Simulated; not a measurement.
We consider L1₂ (Cu3Au-type) Ni3Fe, described by PBEsol (plane waves, PAW).

Numerical settings: plane-wave cutoff 520 eV, 18×18×18 k mesh, Fermi–Dirac smearing of width 0.043 eV, spin-polarised with parallel moments, scalar-relativistic PAW data made under PBE.

Computed at the level's own relaxed cell.

Elastic tensor (GPa, Voigt notation, ions relaxed):

```
  316.6   178.5   178.5     0.0     0.0     0.0
  178.5   316.6   178.5     0.0     0.0     0.0
  178.5   178.5   316.6     0.0     0.0     0.0
    0.0     0.0     0.0   148.9     0.0     0.0
    0.0     0.0     0.0     0.0   148.9     0.0
    0.0     0.0     0.0     0.0     0.0   148.9
```

Work out the Voigt, Reuss and Hill averages of the bulk and shear moduli, Young's modulus and Poisson's ratio from the printed constants.

K_V = [C11 + C22 + C33 + 2(C12 + C13 + C23)]/9 = [949.8 + 2 × 535.5]/9 = 224.5 GPa. G_V = [949.8 − 535.5 + 3 × 446.7]/15 = 117.0 GPa. From the compliances S = C⁻¹, K_R = 224.5 and G_R = 101.8 GPa. Hill means: K = 224.5, G = 109.4 GPa. E = 9KG/(3K + G) = 282 GPa, ν = (3K − 2G)/(6K + 2G) = 0.29, K/G = 2.05.

Computed values are for the static lattice.
